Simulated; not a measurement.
Take KNbO3 in the cubic perovskite structure (space group Pm-3m, No. 221) as the base.

```
CELL_PARAMETERS angstrom
      4.02639     0.00000     0.00000
      0.00000     4.02639     0.00000
      0.00000     0.00000     4.02639
ATOMIC_POSITIONS crystal
  K  0.00000 0.00000 0.00000
  Nb 0.50000 0.50000 0.50000
  O  0.00000 0.50000 0.50000
  O  0.50000 0.50000 0.00000
  O  0.50000 0.00000 0.50000
```

All numbers come from Kohn–Sham DFT with the PBE functional, run with PAW and 420 eV plane waves, no spin-orbit coupling.

Before the change:

The band gap is 1.53 eV and the shortest interatomic distance is 2.013 Å.

Modification: cell and atoms relaxed at a pressure of 15 GPa.

**Question.** What does the calculation give for the band gap after the change?

**Answer.** The band gap rises by 0.15 eV to 1.68 eV.

**Question.** Estimate the effect on the shortest interatomic distance.

**Answer.** The shortest interatomic distance drops by 0.048 Å (2.013 Å → 1.965 Å).

Load acts through the strain it causes; cell and atoms are relaxed under it. Whether these cells are dynamically stable was not tested. No other phases were tried under pressure. Many cubic perovskites are stable only at high temperature; tilts and polar distortions were not tested. This is not the structure that KNbO3 has at room temperature and ambient pressure.
